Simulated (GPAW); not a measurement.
**A self-consistent single point of ZnS (P6_3mc, 8 atoms in the cell) with GPAW**

Method of the run: PBE, GPAW PAW datasets PBE (gpaw-data 1.0.1) (plane waves; GPAW).

Input as run:

```python
from ase import Atoms
from ase.units import GPa
from gpaw import GPAW, PW

atoms = Atoms(['Zn', 'Zn', 'Zn', 'Zn', 'S', 'S', 'S', 'S'],
              cell=[[3.808950, 0.000000, 0.000000],
                    [-1.904475, 3.298647, 0.000000],
                    [0.000000, 0.000000, 12.452600]],
              scaled_positions=[[0.666667, 0.333333, 0.749930],
                                [0.333333, 0.666667, 0.249930],
                                [0.000000, 0.000000, 0.500000],
                                [0.000000, 0.000000, 0.000000],
                                [0.666667, 0.333333, 0.937730],
                                [0.333333, 0.666667, 0.437730],
                                [0.000000, 0.000000, 0.687340],
                                [0.000000, 0.000000, 0.187340]],
              pbc=True)

calc = GPAW(mode=PW(800),
            xc='PBE',
            kpts={'size': (7, 7, 2), 'gamma': True},
            occupations={'name': 'fixed-uniform'},
            nbands=-6,
            convergence={'forces': 0.001, 'bands': -4},
            symmetry={'symmorphic': False, 'tolerance': 0.0005},
            maxiter=120,
            txt='-')

atoms.calc = calc

energy = atoms.get_potential_energy()
print('Energy (eV):', round(energy, 6))
forces = atoms.get_forces()
print('Forces (eV/Ang):')
print(forces.round(5))
stress = atoms.get_stress()
print('Stress (GPa, Voigt):', (stress / GPa).round(4))
```

Output (repeated stretches shortened):

```
Input parameters:
  convergence: {bands: -4,
                forces: 0.001}
  kpts: {gamma: True,
         size: (7, 7, 2)}
  maxiter: 120
  mode: {ecut: 800.0,
         name: pw}
  nbands: -6
  occupations: {name: fixed-uniform}
  symmetry: {symmorphic: False,
             tolerance: 0.0005}
  xc: PBE

species:
  Zn:
    name: Zinc
    Z: 30.0
    valence: 12
    core: 18
    charge: 0.0
    file: Zn.PBE.gz

    # Using partial waves for Zn as LCAO basis

  S:
    name: Sulfur
    Z: 16.0
    valence: 6
    core: 10
    charge: 0.0
    file: S.PBE.gz

    # Using partial waves for S as LCAO basis

Reference energy: -238875.786202  # eV

Spin-paired calculation

Convergence criteria:
 Maximum [total energy] change in last 3 cyles: 0.0005 eV / valence electron
 Maximum integral of absolute [dens]ity change: 0.0001 electrons / valence electron
 Maximum integral of absolute [eigenst]ate change: 4e-08 eV^2 / valence electron
 Maximum change in the atomic [forces] across last 2 cycles: 0.001 eV/Ang OR
Maximum error relative to the maximum force is below inf
 Maximum number of scf [iter]ations: 120

Symmetries present (total): 12
Symmetries with fractional translations: 6
98 k-points: 7 x 7 x 2 Monkhorst-Pack grid + [0.000000,0.000000,1/4]
16 k-points in the irreducible part of the Brillouin zone
       k-points in crystal coordinates                weights
   0:     0.00000000    0.00000000    0.00000000          1/98
   1:     0.00000000    0.00000000    0.50000000          1/98
   2:     0.14285714    0.00000000    0.00000000          6/98
   [... 7 lines left out ...]
          ...
  15:     0.42857143    0.42857143    0.50000000          6/98

Wave functions: Plane wave expansion
  Cutoff energy: 800.000 eV
  Number of coefficients (min, max): 8013, 8074
  Pulay-stress correction: 0.000000 eV/Ang^3 (de/decut=0.000000)

Occupation numbers: # Uniform distribution of occupation numbers

Eigensolver

Densities:
  Coarse grid: 25*25*84 grid
  Fine grid: 50*50*168 grid
  Total Charge: 0.000000

Density mixing:
  Method: separate
  Backend: pulay
  Linear mixing parameter: 0.05
  old densities: 5
  Damping of long wavelength oscillations: 50

Hamiltonian:
  XC and Coulomb potentials evaluated on a 50*50*168 grid
  External potential:
    NoExternalPotential

XC parameters: PBE with 2 nearest neighbor stencil

Number of atoms: 8
Number of atomic orbitals: 52
Number of bands in calculation: 42
Number of valence electrons: 72
Bands to converge: 38

Density initialized from atomic densities
  42 bands from LCAO basis set

Atomic positions and initial magnetic moments

Positions:
   0 Zn     1.904477    1.099548    9.338578    ( 0.0000,  0.0000,  0.0000)
   1 Zn    -0.000002    2.199099    3.112278    ( 0.0000,  0.0000,  0.0000)
   2 Zn     0.000000    0.000000    6.226300    ( 0.0000,  0.0000,  0.0000)
   3 Zn     0.000000    0.000000    0.000000    ( 0.0000,  0.0000,  0.0000)
   4 S      1.904477    1.099548   11.677177    ( 0.0000,  0.0000,  0.0000)
   5 S     -0.000002    2.199099    5.450877    ( 0.0000,  0.0000,  0.0000)
   6 S      0.000000    0.000000    8.559170    ( 0.0000,  0.0000,  0.0000)
   7 S      0.000000    0.000000    2.332870    ( 0.0000,  0.0000,  0.0000)

Unit cell:
           periodic     x           y           z      points  spacing
  1. axis:    yes    3.808950    0.000000    0.000000    25     0.1319
  2. axis:    yes   -1.904475    3.298647    0.000000    25     0.1319
  3. axis:    yes    0.000000    0.000000   12.452600    84     0.1482

  Lengths:   3.808950   3.808950  12.452600
  Angles:   90.000000  90.000000 120.000003

Effective grid spacing dv^(1/3) = 0.1439

     iter     time        total  log10-change:
                         energy   eigst   dens  force
iter:   1 --:--:--   -28.137615   +0.76
iter:   2 --:--:--   -28.436630   +0.38  -1.17
iter:   3 --:--:--   -27.780684   -0.36  -1.20
iter:   4 --:--:--   -27.668832   -1.01  -1.40
iter:   5 --:--:--   -27.726769   -1.62  -1.60
iter:   6 --:--:--   -27.689731   -1.91  -2.15
iter:   7 --:--:--   -27.713534   -2.46  -2.67
iter:   8 --:--:--   -27.683162c  -2.15  -2.51
iter:   9 --:--:--   -27.684748c  -2.95  -2.69
iter:  10 --:--:--   -27.687586c  -3.18  -2.54
iter:  11 --:--:--   -27.685522c  -3.68  -2.72
iter:  12 --:--:--   -27.687646c  -4.24  -3.00
iter:  13 --:--:--   -27.687877c  -4.62  -2.93
   [... 13 lines left out ...]
iter:  27 --:--:--   -27.680317c  -5.43  -3.81
iter:  28 --:--:--   -27.680327c  -6.14  -3.85
iter:  29 --:--:--   -27.680312c  -6.33  -3.87
iter:  30 --:--:--   -27.680392c  -5.24  -3.93
iter:  31 --:--:--   -27.680317c  -5.35  -3.94
iter:  32 --:--:--   -27.680317c  -6.43  -4.37c
iter:  33 --:--:--   -27.680323c  -6.65  -4.46c
iter:  34 --:--:--   -27.680317c  -6.25  -4.47c
iter:  35 --:--:--   -27.680317c  -7.34  -4.80c
iter:  36 --:--:--   -27.680317c  -7.71c -4.88c
iter:  37 --:--:--   -27.680316c  -7.18  -4.92c
iter:  38 --:--:--   -27.680319c  -6.64  -5.04c
iter:  39 --:--:--   -27.680317c  -7.01  -4.64c
iter:  40 --:--:--   -27.680317c  -7.40  -5.12c
iter:  41 --:--:--   -27.680317c  -8.35c -5.30c -2.80
iter:  42 --:--:--   -27.680317c  -8.39c -5.31c -3.30c

Converged after 42 iterations.

Dipole moment: (0.000000, -0.000000, 7.004914) |e|*Ang

Energy contributions relative to reference atoms: (reference = -238875.786202)

Kinetic:        +45.950622
Potential:      -38.879869
External:        +0.000000
XC:             -35.067276
Entropy (-ST):   +0.000000
Local:           +0.316206
SIC:             +0.000000
--------------------------
Free energy:    -27.680317
Extrapolated:   -27.680317

Showing only first 2 kpts
 Kpt  Band  Eigenvalues  Occupancy
  0    34      3.85417    2.00000
  0    35      3.85418    2.00000
  0    36      6.03344    0.00000
  0    37      7.05365    0.00000

  1    34      3.70791    2.00000
  1    35      3.70791    2.00000
  1    36      6.88204    0.00000
  1    37      6.88204    0.00000

Fermi level: 4.94381

Gap: 2.179 eV
Transition (v -> c):
  (s=0, k=0, n=35, [0.00, 0.00, 0.00]) -> (s=0, k=0, n=36, [0.00, 0.00, 0.00])
No difference between direct/indirect transitions
Energy (eV): -27.680317

Forces in eV/Ang:
  0 Zn   -0.00000   -0.00000    0.01245
  1 Zn    0.00000   -0.00000    0.01245
  2 Zn    0.00000   -0.00000    0.00850
  3 Zn    0.00000    0.00000    0.00850
  4 S     0.00000    0.00000   -0.01371
  5 S     0.00000    0.00000   -0.01371
  6 S     0.00000   -0.00000   -0.00710
  7 S     0.00000    0.00000   -0.00710

Stress tensor:
    -0.014634     0.000000     0.000000
     0.000000    -0.014634     0.000000
     0.000000     0.000000    -0.015023
Stress (GPa, Voigt): [-2.3446 -2.3446 -2.407   0.      0.      0.    ]
```

The run converged in 42 iterations. GPAW prints stress with tension positive.

The starting cell comes from a database of computed structures (which also holds hypothetical and non-ambient phases and stackings), without a prior relaxation at this level.

Cost on one core of a shared machine: roughly 90 s.
